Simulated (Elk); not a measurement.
Several settings converged on NaBr (I4mm, 2 atoms in the cell)

```xyz
2
Lattice="0.0000 2.9701 2.9701 2.9701 0.0000 2.9701 2.9701 2.9701 0.0000" Properties=species:S:1:pos:R:3 pbc="T T T"
Na     0.0000     0.0000     0.0500
Br     2.9701     2.9701     2.9701
```

Base method: Elk with PBE, all-electron FP-LAPW, Elk's shipped species files, APW+lo basis with extra local orbitals.

Base settings: xctype = 20; rgkmax = 8; swidth = 0.000734986 Ha; ngridk = 3 3 3; tforce = true; gmaxvr = 18 1/bohr; lmaxapw = 10; lmaxo = 8; nxlo = 2; lorbcnd = true.

**The density cutoff**

The second cell is the first with its lattice scaled by 0.98.

The mesh stays at the base's, so the ladder's end is converged at best in this setting alone.

Only quantities that move along the ladder and can be compared are tabulated; the gap is left out on so coarse a mesh.

```csv
gmaxvr,free energy less the last step's (meV/atom),energy of the compressed cell less the first (meV/atom)
6 1/bohr,-3.23,22.23
7 1/bohr,-3.18,22.18
7.8 1/bohr,0.62,21.27
8.5 1/bohr,0.01,21.13
9.8 1/bohr,-0.16,21.17
11 1/bohr,-0.09,21.18
13.9 1/bohr,-0.06,21.18
18 1/bohr,0.00,21.19
```

Coarsest gmaxvr that holds the energy of the compressed cell less the first within 0.5 meV/atom of the last step, with all finer ones: 7.8 1/bohr; the step before is off by 0.99 meV/atom.

Coarsest gmaxvr that holds the free energy within 2 meV/atom of the last step, with all finer ones: 7.8 1/bohr; the step before is off by 3.2 meV/atom.

The energy difference between the two cells stays within 1 meV/atom of the last step's from 7 1/bohr on, the total only from 7.8 1/bohr on: much of the error is common to both cells and cancels.

The first step is not a true 6 1/bohr: Elk raises gmaxvr to at least twice the basis's |G+k| cutoff, which lies above 6 1/bohr here. Its closeness to the 7 1/bohr step is thus no sign of convergence: both lie about 3.2 meV/atom from the last step in the free energy.

**The setting gmaxvr**

The mesh stays at the base's, so the ladder's end is converged at best in this setting alone.

Only quantities that move along the ladder and can be compared are tabulated; the gap is left out on so coarse a mesh.

```tsv
gmaxvr	free energy less the last step's (meV/atom)
8 1/bohr	1.21
10 1/bohr	-0.14
12 1/bohr	-0.11
14 1/bohr	-0.09
16 1/bohr	-0.06
18 1/bohr	-0.04
20 1/bohr	-0.03
24 1/bohr	0.00
```

Coarsest gmaxvr that holds the free energy within 0.5 meV/atom of the last step, with all finer ones: 10 1/bohr; the step before is off by 1.2 meV/atom.

**The setting lmaxo**

Moved along: lmaxi.

The mesh stays at the base's, so the ladder's end is converged at best in this setting alone.

Only quantities that move along the ladder and can be compared are tabulated; the gap is left out on so coarse a mesh.

| lmaxo | free energy less the last step's (meV/atom) |
|---|---|
| 3 | 1.94 |
| 4 | 1.23 |
| 5 | 0.01 |
| 7 | 0.33 |
| 8 | 0.00 |

Coarsest lmaxo that holds the free energy within 1 meV/atom of the last step, with all finer ones: 5; the step before is off by 1.2 meV/atom.

On the base run: the starting cell has typed, rounded lattice constants, without a prior relaxation at this level. Its lattice was rescaled by up to half a per cent. One atom was moved a little off its site on purpose. Values depend on the basis (sphere radii, cutoffs, local orbitals), which need not be converged.

Left out of this page: 1 run of the series outside the window shown, repeating another row's setting, or not comparable.
